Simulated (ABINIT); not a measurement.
# ABINIT run on Al (Fm-3m, 1 atom in the cell): self-consistent single point

Level of theory: PBEsol, norm-conserving pseudopotentials (PseudoDojo nc-sr-04 PBEsol standard) (plane waves; ABINIT 10.0.3).

Input:

```
# Al, PseudoDojo nc-sr-04 PBEsol standard
pp_dirpath "./"
pseudos "Al.upf"
acell 3*1.0 Angstrom
rprim
        -0.0000000000    2.0310750000    2.0310750000
         2.0310750000   -0.0000000000    2.0310750000
         2.0310750000    2.0310750000   -0.0000000000
natom 1
ntypat 1
znucl 13
typat 1
xcart
         0.0000000000    0.0000000000    0.0000000000
      Angstrom
ecut 20
ixc -116133
occopt 7
tsmear 0.00367493
nband 7
kptopt 1
ngkpt 14 14 14
nshiftk 1
shiftk 0 0 0
nstep 50
tolvrs 1.0e-10
prtwf 0
prtden 0
enunit 1
```

Log, with long lists cut:

```
 Symmetries : space group Fm -3 m (#225); Bravais cF (face-center cubic)

 -outvars: echo values of preprocessed input variables --------
            acell      1.8897261329E+00  1.8897261329E+00  1.8897261329E+00 Bohr
             ecut      2.00000000E+01 Hartree
           enunit           1
              ixc     -116133
         kptrlatt       14    0    0      0   14    0      0    0   14
          kptrlen      7.59919980E+01
            natom           1
            nband           7
            ngfft          24      24      24
             nkpt         104
            nstep          50
             nsym          48
           ntypat           1
           occopt           7
            rprim     -0.0000000000E+00  2.0310750000E+00  2.0310750000E+00
                       2.0310750000E+00 -0.0000000000E+00  2.0310750000E+00
                       2.0310750000E+00  2.0310750000E+00 -0.0000000000E+00
          spgroup         225
           tolvrs      1.00000000E-10
           tsmear      3.67493000E-03 Hartree
            typat      1
            znucl       13.00000

== DATASET  1 ==================================================================

 Real(R)+Recip(G) space primitive vectors, cartesian coordinates (Bohr,Bohr^-1):
 R(1)=  0.0000000  3.8381755  3.8381755  G(1)= -0.1302702  0.1302702  0.1302702
 R(2)=  3.8381755  0.0000000  3.8381755  G(2)=  0.1302702 -0.1302702  0.1302702
 R(3)=  3.8381755  3.8381755  0.0000000  G(3)=  0.1302702  0.1302702 -0.1302702
 Unit cell volume ucvol=  1.1308487E+02 bohr^3
 Angles (23,13,12)=  6.00000000E+01  6.00000000E+01  6.00000000E+01 degrees

 getcut: wavevector=  0.0000  0.0000  0.0000  ngfft=  24  24  24
         ecut(hartree)=     20.000   => boxcut(ratio)=   2.19630

12 -116133 2 -1 1876                          pspcod,pspxc,lmax,lloc,mmax
     nproj     2     2     2

   2.05527892E+00                                ecore*ucvol(ha*bohr**3)

_setup2: Arith. and geom. avg. npw (full set) are     483.527     483.493

--- !BeginCycle
solver: {iscf: 7, nstep: 50, nline: 4, wfoptalg: 0, }
tolerances: {tolvrs: 1.00E-10, }
...

     iter   Etot(hartree)      deltaE(h)  residm     vres2
 ETOT  1  -2.3184926216061    -2.318E+00 4.007E-02 9.946E-01
 ETOT  2  -2.3196533344893    -1.161E-03 9.152E-03 4.690E-02
 ETOT  3  -2.3196588839919    -5.550E-06 2.110E-03 1.269E-04
 ETOT  4  -2.3196589044406    -2.045E-08 5.547E-04 4.009E-07
 ETOT  5  -2.3196589045067    -6.613E-11 4.036E-04 3.223E-09
 ETOT  6  -2.3196589045073    -5.747E-13 4.196E-04 6.508E-12

 At SCF step    6       vres2   =  6.51E-12 < tolvrs=  1.00E-10 =>converged.

 Cartesian components of stress tensor (hartree/bohr^3)
  sigma(1 1)=  1.02401576E-04  sigma(3 2)=  0.00000000E+00
  sigma(2 2)=  1.02401576E-04  sigma(3 1)=  0.00000000E+00
  sigma(3 3)=  1.02401576E-04  sigma(2 1)=  0.00000000E+00

 ----iterations are completed or convergence reached----

 reduced coordinates (array xred) for    1 atoms
       0.000000000000      0.000000000000      0.000000000000
 cartesian forces (eV/Angstrom) at end:
    1     -0.00000000000000    -0.00000000000000    -0.00000000000000
 frms,max,avg= 0.0000000E+00 0.0000000E+00   0.000E+00  0.000E+00  0.000E+00 e/A
 length scales=  1.889726132886  1.889726132886  1.889726132886 bohr
              =  1.000000000000  1.000000000000  1.000000000000 angstroms
 Fermi (or HOMO) energy (eV) =   7.51714   Average Vxc (eV)=  -9.87638
 Eigenvalues (   eV  ) for nkpt= 104  k points:
 kpt#   1, nband=  7, wtk=  0.00036, kpt=  0.0000  0.0000  0.0000 (reduced coord)
  -3.47747   20.06836   20.06836   20.06836   21.39318   21.39318   21.39318
 prteigrs : prtvol=0 or 1, do not print more k-points.

--- !EnergyTerms
comment             : Components of total free energy in Hartree
kinetic             :  8.47076693332991E-01
hartree             :  3.52576485209132E-03
xc                  : -1.07832491843336E+00
Ewald energy        : -2.68771963459590E+00
psp_core            :  1.81746595459288E-02
local_psp           :  1.67256562642473E-01
non_local_psp       :  4.10448100839609E-01
internal            : -2.31956277181617E+00
'-kT*entropy'       : -9.61326911075764E-05
total_energy        : -2.31965890450727E+00
total_energy_eV     : -6.31211288748145E+01
band_energy         :  3.49413776073797E-01
...

-Cartesian components of stress tensor (GPa)         [Pressure= -3.0128E+00 GPa]
- sigma(1 1)=  3.01275786E+00  sigma(3 2)=  0.00000000E+00
- sigma(2 2)=  3.01275786E+00  sigma(3 1)=  0.00000000E+00
- sigma(3 3)=  3.01275786E+00  sigma(2 1)=  0.00000000E+00

 Calculation completed.
```

The run converged in 6 iterations.

The starting cell has typed, rounded lattice constants, without a prior relaxation at this level. Its lattice was rescaled by up to half a per cent. With a pressure of about -3 GPa the cell is away from its equilibrium volume at this level.
